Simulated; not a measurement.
**Effect of uniaxial strain ε_zz = +2.00 % on Mg2Sn**

Consider Mg2Sn (space group Fm-3m, No. 225; a = 6.7471 Å; relaxed with 0.1 eV smearing). Axes: x, y, z lie along the cube axes.

The change: uniaxial strain ε_zz = +2.00 %, all other strain components held at zero, atoms relaxed at fixed cell.

Method: PBEsol, PAW, cutoff 420 eV, no spin-orbit coupling. Γ-centred 15×15×15 mesh, Fermi–Dirac width 0.1 eV.

* **Volume per atom**: 26.11 Å³ (base 25.60 Å³)
* **Shortest interatomic distance**: 2.941 Å (base 2.922 Å)
* **Energy relative to the base (free energy F)**: +2.3 meV/atom
* **Band gap**: zero (base zero)
* **Stress (xx, yy, zz, yz, xz, xy; compression positive)**: (-0.5, -0.5, -1.4, 0.0, 0.0, 0.0) GPa

Final structure:

```
CELL_PARAMETERS angstrom
      0.00000     3.37356     3.44103
      3.37356     0.00000     3.44103
      3.37356     3.37356     0.00000
ATOMIC_POSITIONS crystal
  Mg 0.25000 0.25000 0.25000
  Mg 0.75000 0.75000 0.75000
  Sn 0.00000 0.00000 0.00000
```

Cost of the whole job for the changed cell (relaxation, final SCF and bands): around 40 core-seconds (rough).

Stability against distortions was not tested.
